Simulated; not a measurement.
Step 2 of the relaxation of Cl on the O site in beta Ga2O3, charge +1: positions (Å) and forces (eV/Å). Calculation: PBE, PAW (plane waves to 420 eV). 2×2×2 shifted k-points, no spin polarisation. The relaxation began from host sites, with small random moves. Other starts of this defect can end lower.

```
120
Lattice="12.4550 0.0000 0.0019 0.0000 9.2503 0.0000 -2.7845 0.0000 11.4200" Properties=species:S:1:pos:R:3:forces:R:3 pbc="T T T"
Ga     0.0721    -0.1494     4.5600    3.3933   -3.2102    0.7796
Ga     1.5546     1.5039     1.7718    0.1550    0.6981   -0.1850
Ga     3.3014     0.0001     3.9264    0.3474   -0.0489   -0.0312
Ga     4.8221     1.5351     1.1724    0.0179    0.1459   -0.0890
Ga     6.2199     1.5374     4.5463   -0.2618    0.1729    0.0124
Ga     7.7653    -0.0007     1.7923    0.0017   -0.2221   -0.4333
Ga     9.3527     1.5304     3.9379   -3.2689    0.2551   -1.0773
Ga    11.0820     0.0125     1.1429   -0.3007   -0.0113    0.0887
Cl    -1.0020     1.5249     4.2501   -1.0552    0.2780   -0.9686
O      1.8780    -0.0086     0.6257   -0.0292   -0.0914   -0.1688
O      1.4260    -0.0159     3.2324   -0.8745   -0.0248    0.1732
O      3.4623     1.5440     2.4887   -0.2077   -0.0118    0.0375
O      2.9509     1.5391     5.0818   -0.0195    0.1494    0.0454
O      5.8155     0.0007     1.4720    0.1635   -0.1177    0.0406
O      5.2397     0.0004     4.2400    0.1003   -0.0819    0.0042
O      8.1073     1.5383     0.6238    0.0439   -0.0065    0.0205
O      7.5796     1.5525     3.1839   -0.2963   -0.0887    0.4478
O      9.7227     0.0360     2.4987   -0.2680   -0.1717    0.1970
O      9.1748     0.0363     5.1011   -0.0488   -0.6676   -0.1126
O     12.0559     1.5705     1.4524    0.0907   -0.2384    0.2345
Ga    -1.3839    -0.0016    10.2397    0.0699    0.0818    0.0158
Ga     0.1651     1.4964     7.5129    0.2338    0.5098    0.5070
Ga     1.9134    -0.0016     9.6346    0.0714   -0.0202    0.0265
Ga     3.4375     1.5416     6.8845   -0.0813    0.1250   -0.0191
Ga     4.8484     1.5375    10.2421    0.0070    0.1112    0.0440
Ga     6.3701     0.0081     7.5046   -0.0109   -0.1310    0.1255
Ga     8.1384     1.5432     9.6253   -0.1138    0.0641    0.0784
Ga     9.6692    -0.0383     6.8802   -0.3583    0.9007    0.6860
O     -2.3742     1.5455     9.9458    0.0147   -0.1222   -0.0368
O      0.5506    -0.0018     6.3406   -0.2318   -0.4024   -0.3927
O     -0.0152     0.0038     8.9258   -0.0448   -0.0984   -0.0368
O      2.0716     1.5351     8.2021   -0.0542    0.0097   -0.0234
O      1.5523     1.5358    10.7986   -0.0113    0.0396   -0.0405
O      4.4310     0.0064     7.1739    0.0425   -0.1005   -0.0022
O      3.8552    -0.0025     9.9609   -0.0820   -0.0221   -0.0323
O      6.7182     1.5394     6.3339    0.0971    0.0814   -0.1715
O      6.2131     1.5488     8.9295    0.0627   -0.0349   -0.0429
O      8.2952     0.0079     8.2029    0.2137   -0.0447   -0.2372
O      7.7800    -0.0012    10.7925    0.0501    0.0356   -0.0267
O     10.7062     1.5399     7.1517   -0.4255   -0.5107   -0.1929
Ga     0.0840     3.2051     4.5785    2.7295    3.6457    0.4111
Ga     1.5377     4.6208     1.7841    0.1502    0.0226   -0.1406
Ga     3.3023     3.0914     3.9132    0.0961   -0.0546   -0.0913
Ga     4.8261     4.6195     1.1731   -0.1399    0.0075   -0.0552
Ga     6.2443     4.6250     4.5387   -0.0511    0.0616    0.0810
Ga     7.7649     3.0784     1.7839   -0.1367    0.2960   -0.4556
Ga     9.4991     4.6549     3.8774    0.1019   -0.2909    0.0872
Ga    11.0477     3.1226     1.1934    0.0953   -0.3073   -0.9793
O     -0.9953     4.6729     4.2056    0.1014   -0.7625    0.2279
O      1.8820     3.0874     0.6210    0.0192   -0.2171   -0.0069
O      1.3616     3.1075     3.1886   -0.1085   -0.1872    0.5646
O      3.4555     4.6176     2.4861    0.0164    0.0393    0.0415
O      2.9421     4.6253     5.0853   -0.0787   -0.0247    0.0326
O      5.8180     3.0826     1.4604    0.1307   -0.1062    0.0647
O      5.2456     3.0907     4.2410    0.0172   -0.1469    0.0055
O      8.1130     4.6319     0.6209    0.0103   -0.0808    0.1252
O      7.6070     4.6254     3.2172   -0.0439   -0.0276    0.0570
O      9.6985     3.1200     2.4601   -0.4762   -0.2243    0.6052
O      9.2083     3.0759     5.0564    0.1025    0.1809    0.7035
O     12.0526     4.6347     1.4696    0.1144    0.2109    0.0329
Ga    -1.3743     3.0820    10.2442   -0.0160    0.1248    0.1137
Ga     0.1412     4.6282     7.5222    0.2098   -0.1807    0.2836
Ga     1.9055     3.0894     9.6323    0.0608   -0.1189   -0.0052
Ga     3.4372     4.6260     6.8855   -0.0957    0.0268   -0.0090
Ga     4.8448     4.6210    10.2518    0.0081    0.1819   -0.1303
Ga     6.3767     3.0865     7.5048   -0.1245    0.0898    0.0406
Ga     8.1262     4.6202     9.6316    0.0036    0.0891    0.0694
Ga     9.6841     3.0653     6.9248   -0.4460    0.1452   -0.4319
O     -2.3815     4.6223     9.9451    0.0333    0.0023   -0.0146
O      0.5359     3.0574     6.3452   -0.1754    0.3290   -0.0982
O     -0.0156     3.0930     8.9296    0.0421   -0.0763   -0.1299
O      2.0704     4.6233     8.2008   -0.1227    0.0472   -0.0464
O      1.5579     4.6186    10.7959   -0.0212    0.0852    0.0707
O      4.4271     3.0889     7.1790    0.1015   -0.1179   -0.0327
O      3.8529     3.0865     9.9594   -0.0779   -0.1541   -0.0243
O      6.7214     4.6311     6.3335    0.0527   -0.0559    0.0089
O      6.2132     4.6326     8.9343    0.0119   -0.0413   -0.0365
O      8.2943     3.0850     8.2024    0.1404   -0.0794   -0.1808
O      7.7883     3.0874    10.7924    0.0606   -0.0613    0.3156
O     10.6606     4.6162     7.1687    0.0982    0.0638   -0.0941
Ga     0.0351     6.1528     4.5427    0.3534   -0.0015    0.0097
Ga     1.5368     7.6996     1.7869    0.2914   -0.2712   -0.1159
Ga     3.3067     6.1679     3.9149    0.0548   -0.0182   -0.0723
Ga     4.8269     7.7042     1.1738   -0.0843    0.0135   -0.0951
Ga     6.2416     7.7089     4.5444   -0.2341   -0.1068   -0.0390
Ga     7.7576     6.1620     1.7874   -0.0543    0.0719   -0.2151
Ga     9.4981     7.6731     3.9433   -0.0384    0.3651   -0.4551
Ga    11.0548     6.1682     1.1675   -0.0734    0.0678   -0.0268
O     -0.9948     7.6647     4.2927   -0.3251    0.1867   -0.1919
O      1.8855     6.1588     0.6168   -0.0069    0.0818    0.1530
O      1.3820     6.1619     3.2192   -0.0929    0.1118    0.1148
O      3.4597     7.7019     2.4864   -0.0411   -0.0005    0.0076
O      2.9576     7.7085     5.0903   -0.1100   -0.0155   -0.0266
O      5.8163     6.1609     1.4674    0.1242    0.0583    0.0424
O      5.2441     6.1612     4.2469    0.0492    0.1298   -0.0112
O      8.1214     7.7074     0.6276   -0.0399    0.0227    0.0752
O      7.6078     7.7075     3.2283    0.1448    0.1306    0.0619
O      9.6897     6.1625     2.4908   -0.0432    0.1657    0.0698
O      9.1832     6.1634     5.0938   -0.0622   -0.0189    0.1409
O     12.0532     7.7084     1.4747   -0.0168    0.1542    0.1331
Ga    -1.3830     6.1592    10.2522   -0.0858    0.0370   -0.0522
Ga     0.1553     7.6936     7.5126    0.1234    0.0002    0.3170
Ga     1.9034     6.1609     9.6311    0.1142    0.0376    0.0406
Ga     3.4356     7.7109     6.8875    0.0001    0.0134    0.0353
Ga     4.8473     7.7030    10.2450    0.0413    0.0417    0.1159
Ga     6.3690     6.1712     7.5119   -0.0532   -0.0165    0.0068
Ga     8.1387     7.7080     9.6293   -0.1579   -0.0625   -0.0274
Ga     9.6616     6.1615     6.8934   -0.1789   -0.1286    0.1348
O     -2.3781     7.7118     9.9592    0.0224   -0.1074   -0.0205
O      0.4837     6.1599     6.3417    0.0154   -0.0440   -0.1088
O     -0.0205     6.1700     8.9391    0.0196   -0.0049   -0.1649
O      2.0631     7.7112     8.1920   -0.0389   -0.0392    0.0535
O      1.5515     7.7060    10.7942    0.0181    0.0234    0.0721
O      4.4233     6.1684     7.1781    0.1225    0.0224   -0.0081
O      3.8456     6.1718     9.9551    0.0122   -0.1572    0.0201
O      6.7202     7.7124     6.3304    0.0819    0.0327    0.1124
O      6.2084     7.7092     8.9347    0.1441    0.0257   -0.1002
O      8.2925     6.1715     8.2044    0.1418    0.0115   -0.1187
O      7.7824     6.1659    10.8028    0.0360    0.0614   -0.0531
O     10.6577     7.7130     7.1763    0.3002   -0.3856   -0.0378
```

The cell's energy here lies 1.68 eV above the relaxed end, reached after 6 steps.
